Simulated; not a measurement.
A structure of Pt 3C slid on a slip plane off equilibrium:

```xyz
9
Lattice="2.8073 0.0000 0.0000 -1.4037 2.4312 0.0000 0.0000 2.4312 20.6297" Properties=species:S:1:pos:R:3 pbc="T T T"
Pt     0.0000     0.0000     0.0000
Pt     0.0000     1.6208     2.2922
Pt     0.0000     3.2416     4.5844
Pt     0.0000     0.0000     6.8766
Pt     0.0000     1.6208     9.1687
Pt     0.0000     3.2416    11.4609
Pt     0.0000     0.0000    13.7531
Pt     0.0000     1.6208    16.0453
Pt     0.0000     3.2416    18.3375
```

Computed with PBE (plane waves to 420 eV, PAW). Spin–orbit coupling is left out. Its k-point mesh 21×21×3, Fermi–Dirac width 0.05 eV.

What forces act on the atoms (eV/Å, in the order given)?


```tsv
atom	Fx	Fy	Fz
Pt1	0.000	-0.673	2.077
Pt2	0.000	-0.004	0.138
Pt3	0.000	0.009	0.010
Pt4	0.000	-0.011	0.010
Pt5	0.000	0.000	0.000
Pt6	0.000	0.011	-0.010
Pt7	0.000	-0.009	-0.010
Pt8	0.000	0.004	-0.138
Pt9	0.000	0.673	-2.077
```
